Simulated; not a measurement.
Consider a (11-20) superlattice of 4 layers of GaP and 2 of GaAs (both in the wurtzite type), in-plane lattice that of GaAs; the cell holds Ga12P8As4 (GaP and GaAs held in this type, which need not be the stable form).

Values marked by level come from PBE (plane waves to 420 eV, PAW); HSE06 (plane waves to 420 eV, PAW). Geometries and values that name no level are of the first. Scalar-relativistic, without spin–orbit coupling; PBE gaps are too small against experiment. Its k-point mesh 5×5×3, Fermi–Dirac width 0.01 eV. HSE06 ran on meshes of its own (3×3×2); its edges and gaps are taken over the mesh and over extra points off it, mostly where PBE has its edges.

Question: Predict its period and gap.

Answer: 
- period = 11.67 Å
- in-plane lattice vector = 7.013 Å
- strain of bulk GaP held on this lattice, in plane and along the normal = +4.32 and +4.35 %, then -1.72 %
- PBE gap of the superlattice over the mesh and listed points off it = 0.54 eV
- HSE06 gap of the superlattice over the mesh and listed points off it = 1.38 eV
